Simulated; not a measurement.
Base system: SnTe in the rock salt structure (space group Fm-3m, No. 225; a = 6.409 Å). Axes: x, y, z lie along the cube axes.

Calculations: PBE (plane waves to 420 eV, PAW, scalar-relativistic without spin-orbit coupling).

For the base:

| Item | Value |
|---|---|
| Shortest interatomic distance | 3.205 Å |
| Pressure | 0.0 GPa |
| Band gap | 0.05 eV |

The change: biaxial strain −2.08 %, plane normal [111], relaxed out of plane (Cartesian); in-plane vectors clamped, the third vector and the atoms free.

How does this affect the shortest interatomic distance?

The shortest interatomic distance falls by 0.0223 Å, from 3.205 Å to 3.182 Å.

Predict the new pressure.

The pressure (mean of the normal stresses, compression positive) goes from zero to 0.9 GPa.

What does the calculation give for the band gap after the change?

The band gap changes from 0.05 eV to zero.

What does the calculation give for the energy relative to the base after the change?

The energy goes up by 5.8 meV/atom.

With Te present, leaving out spin-orbit coupling can change the band edges. Whether these cells are dynamically stable was not tested. The final runs are not spin-polarised. The zero or small gap of SnTe can change with the level of theory.

The program is an electronic-structure code.
